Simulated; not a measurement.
**A computed series for NaWO3: pressure series**

Base system: NaWO$_{3}$ in the cubic perovskite structure (space group Pm-3m, No. 221; a = 3.875 Å).

Cell and atoms are relaxed at each pressure.

Calculations: PBEsol, no spin-orbit coupling.

Notes on the quantities. enthalpy: H = E + PV relative to the base's energy.

```json
[
 {"case": "base", "enthalpy": "–", "volume per atom": "11.63 Å³"},
 {"case": "pressure −2 GPa", "enthalpy": "-0.15 eV/atom", "volume per atom": "11.74 Å³"},
 {"case": "pressure −1 GPa", "enthalpy": "-0.07 eV/atom", "volume per atom": "11.69 Å³"},
 {"case": "pressure 0.3 GPa", "enthalpy": "+0.02 eV/atom", "volume per atom": "11.62 Å³"},
 {"case": "pressure 0.7 GPa", "enthalpy": "+0.05 eV/atom", "volume per atom": "11.60 Å³"},
 {"case": "pressure 1.5 GPa", "enthalpy": "+0.11 eV/atom", "volume per atom": "11.56 Å³"},
 {"case": "pressure 3 GPa", "enthalpy": "+0.22 eV/atom", "volume per atom": "11.48 Å³"},
 {"case": "pressure 5 GPa", "enthalpy": "+0.36 eV/atom", "volume per atom": "(withheld)"},
 {"case": "pressure 7.5 GPa", "enthalpy": "+0.54 eV/atom", "volume per atom": "(withheld)"},
 {"case": "pressure 10 GPa", "enthalpy": "+0.71 eV/atom", "volume per atom": "11.17 Å³"}
]
```

**Question.** Complete the table.

**Answer.** 
- pressure 5 GPa, volume per atom: 11.39 Å³
- pressure 7.5 GPa, volume per atom: 11.28 Å³

Load acts through the strain it causes; cell and atoms are relaxed under it. No phonon test of stability was made. Competing high-pressure phases were not computed. No Hubbard U is applied, and correlation can decide whether such a compound is a metal. All final runs are without spin polarisation. An odd electron count without spin: NaWO3. Many cubic perovskites are stable only at high temperature; tilts and polar distortions were not tested.
